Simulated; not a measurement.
A set of cells, compared by their band gap.

Cell A: Si (P6₃/mmc), 4 atoms in the cell; this is a structure built by hand that this text hasn't matched to a measured one, k-point mesh 12×12×6 on the run's own vectors.
```xyz
4
Lattice="3.8512 0.0000 0.0000 -1.9256 3.3353 0.0000 0.0000 0.0000 6.3647" Properties=species:S:1:pos:R:3 pbc="T T T"
Si     0.0000     2.2235     0.4007
Si     1.9256     1.1118     3.5830
Si     1.9256     1.1118     5.9640
Si     0.0000     2.2235     2.7817
```

Cell B: Si (P6₃/mmc), 8 atoms in the cell; this is a structure built by hand that this text hasn't matched to a measured one, k-point mesh 12×12×4 on the run's own vectors.
```
Si
1.0
    3.85869     0.00000     0.00000
   -1.92935     3.34173     0.00000
    0.00000     0.00000    12.67537
Si
8
Direct
  0.00000   0.00000   0.09326
  0.00000   0.00000   0.59326
  0.00000   0.00000   0.90674
  0.00000   0.00000   0.40674
  0.33333   0.66667   0.15591
  0.66667   0.33333   0.65591
  0.66667   0.33333   0.84409
  0.33333   0.66667   0.34409
```

All numbers come from an electronic-structure code, plane waves with PAW, its PAW set soft_1, cutoff 500 eV. The structures are at rest with PBE; other levels are single points on them. Neutral cells; Fermi-Dirac smearing of at most 0.05 eV in the solids, energies taken to zero width. The lattices are those relaxed with PBE, so at other levels the solids can be strained. Cells are local rest points, mostly with their start's symmetry. A dispersion term ran beside these levels; it doesn't touch the electrons. Gaps are highest filled to lowest empty Kohn-Sham level on the run's k-point mesh, states of defects and surfaces included; edges off the mesh make the true gap smaller, and under 0.08 eV counts as none; a gap is called direct where the least direct separation is within 0.02 eV of it.

Question: What does r2SCAN give for the band gap of each cell (eV)?

Answer: 
```csv
system,r2SCAN
A,0.63 (indirect)
B,0.79 (indirect)
```

With r2SCAN the value of B exceeds that of A by 0.16 eV.
